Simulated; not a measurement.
Start of a relaxation of (Sr,Ba)TiO3 alloy cell Ba5Sr3Ti8O24 (perovskite start), prepared with a machine-learned potential:

```xyz
40
Lattice="8.0012 -0.0021 -0.0005 -0.0021 8.1048 -0.0170 -0.0005 -0.0171 8.0524" Properties=species:S:1:pos:R:3 pbc="T T T"
Sr     0.0074     0.0847    -0.0803
Ba     0.0087     0.0313     3.9806
Ba     0.0036     4.0941    -0.0512
Sr     0.0059     4.1403     3.9278
Sr     4.0130     0.0865    -0.0847
Ba     4.0102     0.0269     3.9819
Ba     4.0034     4.0906    -0.0499
Ba     4.0026     4.0866     3.9712
Ti     1.9660     2.0892     1.9162
Ti     1.9635     2.0927     5.9550
Ti     2.0195     6.1773     1.9014
Ti     2.0273     6.1649     5.9622
Ti     5.9888     2.0881     1.9155
Ti     5.9940     2.0936     5.9539
Ti     6.0339     6.1747     1.9015
Ti     6.0498     6.1590     5.9596
O      2.0166     1.9384     0.0453
O      1.9938     1.9766     4.0786
O      1.9764     6.0619     0.0353
O      1.9642     6.0217     4.0760
O      6.0266     1.9362     0.0457
O      6.0435     1.9778     4.0798
O      6.0027     6.0601     0.0354
O      6.0204     6.0220     4.0726
O      1.9986    -0.0784     1.9984
O      1.9996    -0.0874     6.1139
O      1.9735     3.9552     2.0370
O      1.9759     3.9504     6.0412
O      6.0216    -0.0797     1.9977
O      6.0128    -0.0920     6.1133
O      6.0376     3.9541     2.0369
O      6.0285     3.9536     6.0407
O      0.0263     1.9534     2.0134
O      0.0238     1.9262     6.1017
O     -0.0123     6.0139     2.0437
O     -0.0169     6.0367     6.0655
O      4.0313     1.9481     2.0071
O      4.0302     1.9368     6.0892
O      3.9858     6.0444     2.0092
O      3.9776     6.0481     6.0787
```

Computed with PBE (plane waves to 420 eV, PAW). Spin–orbit coupling is left out; the runs are not spin-polarised. Its k-point mesh 3×3×3, Fermi–Dirac width 0.01 eV.

Held fixed: nothing of the cell; free forces relaxed under 0.03 eV/Å.

### Question
What does it relax into, and how much energy is released?

### Answer
The energy falls by 0.057 eV, and the end has space group P1.

```xyz
40
Lattice="7.9598 -0.0132 0.0120 -0.0134 8.0842 -0.0251 0.0121 -0.0251 8.0623" Properties=species:S:1:pos:R:3 pbc="T T T"
Sr    -0.0263     0.0731    -0.0790
Ba    -0.0058     0.0123     3.9916
Ba    -0.0187     4.0706    -0.0490
Sr    -0.0296     4.1143     3.9300
Sr     3.9506     0.0699    -0.0761
Ba     3.9732     0.0067     3.9987
Ba     3.9602     4.0625    -0.0440
Ba     3.9680     4.0556     3.9818
Ti     1.9296     2.0802     1.9122
Ti     1.9374     2.0802     5.9531
Ti     1.9370     6.1552     1.8891
Ti     1.9305     6.1344     5.9547
Ti     5.9296     2.0721     1.9147
Ti     5.9457     2.0754     5.9571
Ti     5.9282     6.1509     1.8929
Ti     5.9292     6.1310     5.9623
O      2.0161     1.9365     0.0508
O      1.9947     1.9672     4.0891
O      2.0014     6.0464     0.0364
O      1.9844     6.0061     4.0831
O      5.9963     1.9315     0.0555
O      6.0215     1.9676     4.0940
O      5.9995     6.0409     0.0409
O      6.0182     5.9957     4.0895
O      2.0146    -0.0804     2.0082
O      2.0270    -0.0945     6.1196
O      1.9815     3.9456     2.0357
O      1.9910     3.9392     6.0528
O      6.0104    -0.0855     2.0141
O      6.0073    -0.0997     6.1230
O      6.0198     3.9386     2.0451
O      6.0216     3.9338     6.0528
O      0.0392     1.9510     2.0174
O      0.0437     1.9171     6.1093
O      0.0325     5.9998     2.0400
O      0.0382     6.0191     6.0722
O      4.0254     1.9437     2.0231
O      4.0310     1.9293     6.0978
O      4.0162     6.0169     2.0202
O      4.0241     6.0142     6.0837
```
